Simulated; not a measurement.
## ZrB2 under a change: uniaxial strain ε_xx = +1.00 %

Base system: ZrB2 (space group P6/mmm, No. 191; a = 3.171 Å, c = 3.542 Å; relaxed with 0.1 eV smearing). Axes: x lies along a and z along c of the hexagonal cell.

Modification: the cell is stretched by 1.00 % along x with no lateral relaxation, atoms relaxed at fixed cell.

The values are results of plane-wave PAW DFT at the PBE level (unnamed code 420 eV), scalar-relativistic without spin-orbit coupling, not measurements. k-mesh 21×21×16 (Γ-centred); smearing 0.1 eV (Fermi–Dirac).

| quantity | base | changed | shift |
|---|---|---|---|
| volume per atom | 10.28 Å³ | 10.39 Å³ | +0.103 Å³ |
| space group | P6/mmm (No. 191) | Cmmm (No. 65) | – |
| shortest interatomic distance | 3.460 bohr | 3.456 bohr | -0.004 bohr |
| energy relative to the base (free energy F) | 0 meV/atom | +1.8 meV/atom | +1.8 meV/atom |
| pressure (mean of the normal stresses, compression positive) | 0.0 GPa | -2.4 GPa | -2.4 GPa |
| band gap | zero | zero | – |
| stress (xx, yy, zz, yz, xz, xy; compression positive) | – | (-5.5, -0.5, -1.2, 0.0, 0.0, 0.0) GPa | – |

Final structure:

```xyz
3
Lattice="3.2031 0.0000 0.0000 -1.6016 2.7465 0.0000 0.0000 0.0000 3.5418" Properties=species:S:1:pos:R:3 pbc="T T T"
Zr     0.0000     0.0000     0.0000
B      1.6016     0.9145     1.7709
B      0.0000     1.8320     1.7709
```

Cost of the whole job for the changed cell (relaxation, final SCF and bands): roughly 70 core-seconds.

No phonon test of stability was made. The final runs are not spin-polarised.
